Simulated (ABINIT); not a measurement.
## Short convergence ladders for W (Im-3m, 1 atom in the cell)

```yaml
crystal:
  lattice:
    - [-1.57210, 1.57210, 1.57210]
    - [1.57210, -1.57210, 1.57210]
    - [1.57210, 1.57210, -1.57210]
  atoms:
    - { symbol: W, position: [0.00000, 0.00000, 0.00000] }
```

Base method: PBE, PAW (JTH v2.0 PBE PAW) (plane waves; ABINIT).

Base settings: pseudos = [W.GGA_PBE-JTH.xml]; ecut = 544 eV; pawecutdg = 1088 eV; pawxcdev = 0; ixc = 11; occopt = 3; tsmear = 0.00367493 Ha; ngkpt = 11 11 11; nshiftk = 1; shiftk = 0 0 0.

The count of work is k-points × plane waves × bands × iterations; it is no time. Core times come from one kind of shared machine, to one figure; runs under 30 s give none.

**Shifted k-point meshes**

In this ladder: shiftk = 0.5 0.5 0.5.

Only quantities that move along the ladder and can be compared are tabulated.

| ngkpt | free energy less the last step's (meV/atom) | pressure (GPa) | count of work / last | core time / last (rough) |
|---|---|---|---|---|
| 3 3 3 | 295.62 | 18.07 | 0.0080 | – |
| 5 5 5 | 100.58 | 14.66 | 0.018 | – |
| 7 7 7 | -28.00 | 12.83 | 0.048 | – |
| 9 9 9 | 36.24 | 12.98 | 0.082 | – |
| 11 11 11 | -16.85 | 11.58 | 0.12 | – |
| 14 14 14 | -2.69 | 12.38 | 0.27 | 0.3 |
| 17 17 17 | 0.38 | 12.35 | 0.34 | 0.4 |
| 26 26 26 | 0.00 | 12.33 | 1.0 | 1 |

Coarsest ngkpt that holds the pressure within 0.1 GPa of the last step, with all finer ones: 14 14 14, at 0.27 of the last step's count of work and about 0.3 of the last step's time; the step before is off by 0.76 GPa.

Coarsest ngkpt that holds the free energy within 5 meV/atom of the last step, with all finer ones: 14 14 14, at 0.27 of the last step's count of work and about 0.3 of the last step's time; the step before is off by 17 meV/atom.

**The width of Fermi-Dirac smearing**

In this ladder: ngkpt = 18 18 18.

Narrow widths need finer meshes than wide ones, so the last steps can hold mesh noise.

Only quantities that move along the ladder and can be compared are tabulated; pressure and forces are left out, as mesh noise rules them at narrow widths.

| tsmear | free energy less the last step's (meV/atom) | core time / last (rough) |
|---|---|---|
| 0.0367493 Ha | -1145.46 | 0.9 |
| 0.0183747 Ha | -219.35 | 0.8 |
| 0.0110248 Ha | -66.86 | 0.7 |
| 0.00734986 Ha | -25.00 | 1.0 |
| 0.00367493 Ha | 0.00 | 1 |

Widest tsmear that holds the free energy within 5 meV/atom: not settled: the last two steps still differ by 25 meV/atom, over half the tolerance, so the ladder does not show it.

**The SCF threshold**

In this ladder: tolvrs = default.

The mesh stays at the base's, so the ladder's end is converged at best in this setting alone.

Only quantities that move along the ladder and can be compared are tabulated.

```csv
toldfe,pressure (GPa),count of work / last
0.0037 Ha,5.26,0.13
0.00037 Ha,9.46,0.16
3.7e-05 Ha,11.76,0.18
3.7e-07 Ha,12.70,0.22
3.7e-09 Ha,12.59,0.29
3.7e-12 Ha,12.60,0.38
3.7e-14 Ha,12.60,1.0
```

Coarsest toldfe that holds the pressure within 0.05 GPa of the last step, with all finer ones: 3.7e-09 Ha, at 0.29 of the last step's count of work; the step before is off by 0.10 GPa.

On the base run: the starting cell has typed, rounded lattice constants, without a prior relaxation at this level. Its lattice was rescaled by up to half a per cent. Spin polarisation is off. In the base run, with a pressure of about 13 GPa the cell is away from its equilibrium volume at this level.

Left out of this page: 2 runs of the series outside the window shown, repeating another row's setting, or not comparable.
